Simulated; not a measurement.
A structure of (Si,Ge,Sn) alloy cell Sn4Ge3Si9 (diamond start) off equilibrium:

```
CELL_PARAMETERS angstrom
     -5.80107     5.80830     5.80020
      5.80348    -5.80574     5.80004
      5.79425     5.79892    -5.79764
ATOMIC_POSITIONS crystal
  Sn 0.00327 0.27426 0.77728
  Si 0.01720 0.51919 0.48911
  Ge 0.99574 0.75059 0.27671
  Si 0.27523 0.00248 0.75661
  Si 0.98028 0.00182 0.99554
  Sn 0.26817 0.24072 0.51602
  Si 0.25156 0.52477 0.25601
  Si 0.50310 0.75034 0.74347
  Ge 0.27195 0.75181 0.99664
  Si 0.49792 0.98837 0.50383
  Si 0.49607 0.22853 0.22086
  Sn 0.73213 0.48428 0.74645
  Ge 0.50278 0.49904 0.00909
  Si 0.72412 0.75039 0.47836
  Si 0.72724 0.97732 0.22690
  Si 0.75032 0.25278 0.00802
  Si 0.27691 0.52419 0.02874
  Ge 0.26008 0.75040 0.74339
  Si 0.25943 0.97751 0.50850
  Si 0.50729 0.24721 0.99429
  Sn 0.25415 0.26153 0.23791
  Si 0.49713 0.52195 0.77265
  Si 0.49469 0.74943 0.50010
  Ge 0.73636 0.99794 0.99325
  Ge 0.50614 0.00376 0.26068
  Si 0.72304 0.22439 0.75385
  Sn 0.74672 0.49935 0.47523
  Sn 0.01873 0.76669 0.02453
  Si 0.74077 0.75206 0.24868
  Sn 0.00221 0.98145 0.73699
  Sn 0.97928 0.24669 0.47923
  Si 0.00001 0.49878 0.24109
```

The numbers are results of PBE (plane waves to 420 eV, PAW), not measurements. Spin–orbit coupling is left out. Its k-point mesh 3×3×3, Fermi–Dirac width 0.01 eV.

Task: What forces act on the atoms (eV/Å, in the order given), and what is the pressure?

Result: 
```csv
atom,Fx,Fy,Fz
Sn1,-0.455,-0.143,-0.085
Si2,-0.215,-0.074,-0.290
Ge3,-0.312,-0.143,0.209
Si4,-0.235,0.056,-0.006
Si5,-0.288,0.337,0.178
Sn6,0.333,-0.488,0.072
Si7,-0.056,0.018,0.268
Si8,0.184,-0.094,-0.173
Ge9,0.570,0.230,-0.282
Si10,0.008,0.022,-0.065
Si11,0.205,-0.075,0.274
Sn12,0.301,0.257,0.091
Ge13,0.034,0.078,0.195
Si14,-0.204,0.026,0.048
Si15,0.258,0.104,0.138
Si16,-0.151,-0.201,-0.063
Si17,0.166,-0.349,-0.195
Ge18,-0.029,0.085,0.371
Si19,0.205,0.014,-0.023
Si20,0.052,0.192,-0.245
Sn21,-0.169,0.127,-0.319
Si22,-0.451,0.056,0.011
Si23,-0.069,-0.032,0.038
Ge24,-0.007,0.001,-0.078
Ge25,-0.577,-0.223,-0.073
Si26,0.190,0.046,0.284
Sn27,-0.065,-0.095,-0.085
Sn28,-0.183,-0.201,-0.179
Si29,0.007,0.191,-0.087
Sn30,0.621,-0.147,-0.036
Sn31,0.013,0.441,0.100
Si32,0.317,-0.018,0.005
```

Pressure: -0.17 GPa.
